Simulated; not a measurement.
## Input and output of a self-consistent single point for AlCrFeO4 (Imma, 14 atoms in the cell) (unnamed code)

Method of the run: LDA (PW92), default PAW files made with PBE (plane waves; the unnamed code).

The input file:

Unnamed-code input:
```yaml
crystal:
  lattice:
    - [-2.936160, 3.022280, 4.166740]
    - [2.936160, -3.022280, 4.166740]
    - [2.936160, 3.022280, -4.166740]
  atoms:
    - { symbol: Al, position_ang: [1.468080, -1.511140, 2.083370] }
    - { symbol: Al, position_ang: [1.468080, 1.511140, -2.083370] }
    - { symbol: Cr, position_ang: [0.000000, 0.000000, 0.000000], spin: 3.0 }
    - { symbol: Cr, position_ang: [0.000000, 3.022280, 0.000000], spin: 3.0 }
    - { symbol: Fe, position_ang: [2.936160, 1.511140, 1.109436], spin: 4.0 }
    - { symbol: Fe, position_ang: [-0.000000, 1.511140, 3.057304], spin: 4.0 }
    - { symbol: O, position_ang: [1.599326, 1.511140, 4.337493] }
    - { symbol: O, position_ang: [1.336834, 1.511140, -0.170753] }
    - { symbol: O, position_ang: [1.336834, 4.533420, 0.170753] }
    - { symbol: O, position_ang: [1.599326, -1.511140, 3.995987] }
    - { symbol: O, position_ang: [0.000000, 3.243874, 2.024452] }
    - { symbol: O, position_ang: [2.936160, -0.221594, 2.142288] }
    - { symbol: O, position_ang: [2.936160, 2.800686, -2.142288] }
    - { symbol: O, position_ang: [-0.000000, 0.221594, 6.309028] }
kpoints:
  mp_grid:
    grid: [5, 5, 5]
hamiltonian:
  xc: lda
  pseudopotentials:
    kind: paw
magnetization:
  spin_polarized: true
scf:
  occupations:
    method: gaussian
    width: 0.0015 Ry
output:
  forces: true
  eigenvalues: true
  stress: true
```

Output, abridged:

```
WARN basis.ecutwfc = 420 eV, the default
WARN dft: RAYON_NUM_THREADS=1 ignored (pool sized by the plan → 1); use --threads N
Pseudopotentials: kind: paw
Pseudopotential: Al, paw, valence charge 3
Pseudopotential: Cr, paw, valence charge 14
Pseudopotential: Fe, paw, valence charge 16
Pseudopotential: O, paw, valence charge 6
Crystal: 14 atoms, lattice volume = 147.901 Å³
Basis set: ecut = 420 eV, 2843 PW (Γ)
Bands: 78, of which v1, the nominal top of the filled ones, is band 57 counted from 1 (56 counted from 0)
Symmetry: 8 space group operations
Space group: Imma (ITA 74), of the structure as read, at distance tolerance 5.3e-5 Å
Magnetic group: BNS 74.554 (UNI 652), of the structure as read, at distance tolerance 5.3e-5 Å
k-points: 27 of 125
PAW frozen core: Al, regenerated for the run's functional, and the local potential with it
PAW frozen core: Cr, regenerated for the run's functional, and the local potential with it
PAW frozen core: Fe, regenerated for the run's functional, and the local potential with it
PAW frozen core: O, regenerated for the run's functional, and the local potential with it
Initial density: superposition of atomic densities (chi_scale 0.1, normalization cell, long waves kept (reshape's long-wave potential 0.16 eV rms))
Starting moments: Σ|m| = 14 μB on 4 of 14 sites
Initial wavefunctions: pseudopotential atomic-orbital guess
Eigensolver: davidson
Functional: x = slater, c = lda
SCF iter   1: F=—  HF=-20963.400482 eV  |F-HF|=—  |Δ(HF+E_count)|=         —  Δρ=7.84e-2 (↑6.07e-2 ↓7.84e-2)  dr2=2.28e1  dr2_m=1.10e0  M=13.187 μB ∫|m|=13.202 μB  β_m=0.30  ethr=3.10e-3  ⟨swp⟩=6.3  Hψ=14455  notcnv=0  defer=26
Mixer restart at iter 1: flushing history
all-band conjugate gradients solve this SCF's bands
preconditioner: auto → Kerker (q_TF=auto, 2.612 Å⁻¹)
spin=Collinear: Kerker preconditioning applied to the charge; magnetization (m = ρ↑ − ρ↓) channel mixes plain (no charge-response kernel on spin).
SCF iter   2: F=—  HF=-20962.200528 eV  |F-HF|=—  |Δ(HF+E_count)|=    1.20e0  Δρ=3.70e-2 (↑3.70e-2 ↓3.16e-2)  dr2=5.06e0  dr2_m=6.13e-1  M=14.000 μB ∫|m|=14.018 μB  β_m=0.39  ethr=3.10e-3  ⟨swp⟩=2.8  Hψ=8803  notcnv=0  defer=535
   [... lines left out ...]
SCF iter  22: F=—  HF=-20961.388987 eV  |F-HF|=—  |Δ(HF+E_count)|=   8.79e-7  Δρ=3.29e-5 (↑9.70e-6 ↓3.29e-5)  dr2=2.78e-6  dr2_m=2.70e-7  M=2.000 μB ∫|m|=13.733 μB  β_m=0.91  ethr=2.88e-9  ⟨swp⟩=2.2  Hψ=6859  notcnv=0  defer=523
SCF iter  23: F=—  HF=-20961.388987 eV  |F-HF|=—  |Δ(HF+E_count)|=   3.77e-8  Δρ=1.53e-5 (↑1.18e-5 ↓1.53e-5)  dr2=9.84e-7  dr2_m=2.37e-8  M=2.000 μB ∫|m|=13.733 μB  β_m=0.84  ethr=2.44e-9  ⟨swp⟩=1.5  Hψ=4374  notcnv=0  defer=523
SCF iter  24: F=—  HF=-20961.388987 eV  |F-HF|=—  |Δ(HF+E_count)|=   1.42e-7  Δρ=2.35e-6 (↑1.94e-6 ↓2.35e-6)  dr2=4.43e-8  dr2_m=1.77e-10  M=2.000 μB ∫|m|=13.733 μB  β_m=0.92  ethr=8.64e-10  ⟨swp⟩=2.8  Hψ=6738  notcnv=0  defer=523
SCF iter  25: F=-20961.388987 eV  HF=-20961.388987 eV  |F-HF|=7.24e-9  |Δ(HF+E_count)|=   8.35e-9  Δρ=1.64e-6 (↑6.60e-7 ↓1.64e-6)  dr2=9.73e-9  dr2_m=4.92e-10  M=2.000 μB ∫|m|=13.733 μB  ethr=3.88e-11  ⟨swp⟩=10.0  Hψ=18210  notcnv=0
SCF 1 converged in 25 iterations: F = -20961.388987 eV  dr2 = 9.73e-9
WARN: the starting moments were not kept: 2 of 4 ended reversed and 2 kept their direction, counting a site from 0.1 μB …
this state was not tested for a lower state beside it, because too few of the mixer's solves of this state at the end of the SCF gave a reading for the test …
SCF converged after 25 iterations
Magnetization: 2.0000 μB (58.0000 up, 56.0000 down)
Absolute magnetization: 13.7340 μB (∫|ρ↑−ρ↓|, with the PAW one-centre terms)
Spin contamination: 5.7656 ħ² per cell (⟨S²⟩ above its minimum at these occupations)
Per-site moments (μB) at R_I (Å): [(-0.001968510618451316, 0.7908098705808896), (-0.001968510618451622, 0.7908098705808896), (-2.415319435797572, 0.8352310991061174), (-2.415319435797573, 0.8352310991061174), (3.1660884895423482, [...]
Free energy (F): -20961.388987 eV
Harris-Foulkes:  -20961.388987 eV  (|F-HF|=7.24e-9)
Internal energy: -20961.385830 eV  (E = F + TS)
E sigma→0 (E₀):  -20961.387408 eV
Entropy (-TS):   -0.003157 eV (-0.225 meV/atom)
Fermi energy:    10.780943 eV
--- Per-component energies (eV) ---
  E_band       = -1190.533432
  E_kinetic    = 2804.751602
  E_local      = -11866.586139  (includes V_loc(G=0)·N_el)
  E_nonlocal   = 1055.486201
  E_hartree    = 4827.096499
  E_xc         = -1158.803187
  E_vxc        = -1448.642247  (∫ρ·V_xc dr)
  E_paw        = -6965.875497  (= ΣΔE_a)
  E_vpaw       = -1389.760639  (= ΣTr[D̂ρ^β])
   [... lines left out ...]
--- Stress (GPa, compression-positive) ---
      -18.126798       0.000000       0.000000
        0.000000     -19.130804       0.000000
        0.000000       0.000000     -17.727100
  P = ⅓ Tr σ = -18.3282 GPa (-183.282 kbar)
  The stress holds the Pulay correction. Without it, at fixed plane waves, as pw.x and ABINIT print it: P = -19.2820 GPa
--- Band table (eV; the first three rows and the last of 54) ---
  k-point 0 ↑: bands = ["-78.1395", "-78.1393", "-59.4047", "-59.3951", "-44.6795", "-44.6788", "-44.5264", "-44.5239", "-44.5194", "-44.5180", "-31.3769", "-31.2917", "-31.1216", "-31.1113", "-31.0969", "-31.0548", "-10.1328", "-8.8220", "-8.4962", [...]
  k-point 1 ↑: bands = ["-78.1395", "-78.1393", "-59.4038", "-59.3960", "-44.6794", "-44.6789", "-44.5262", "-44.5242", "-44.5192", "-44.5180", "-31.3678", "-31.2987", "-31.1193", "-31.1071", "-31.0993", "-31.0615", "-10.0055", "-8.9489", "-8.5507", [...]
  k-point 2 ↑: bands = ["-78.1394", "-78.1394", "-59.4014", "-59.3984", "-44.6793", "-44.6791", "-44.5256", "-44.5249", "-44.5187", "-44.5183", "-31.3447", "-31.3182", "-31.1131", "-31.1055", "-31.0950", "-31.0777", "-9.6733", "-9.2696", "-8.5813", [...]
  k-point 26 ↓: bands = ["-74.3674", "-74.3673", "-62.2655", "-62.2571", "-40.9410", "-40.9394", "-40.9081", "-40.9053", "-40.8878", "-40.8875", "-34.0436", "-33.9801", "-33.9444", "-33.9317", "-33.9130", "-33.8885", "-9.4619", "-9.2521", "-8.6928", [...]
```

The run converged in 25 iterations.

The starting cell comes from a database of computed structures (which also holds hypothetical and non-ambient phases and stackings), without a prior relaxation at this level. The magnetic order is the one reached from the typed start; others were not searched systematically. The program warned that a starting moment was not kept. With a pressure of about -18 GPa the cell is away from its equilibrium volume at this level. The unnamed code's pressure includes its estimate of the finite-basis (Pulay) stress. Without the estimate this run gives -19.28 GPa.

Cost on one core of a shared machine: roughly 90 s.
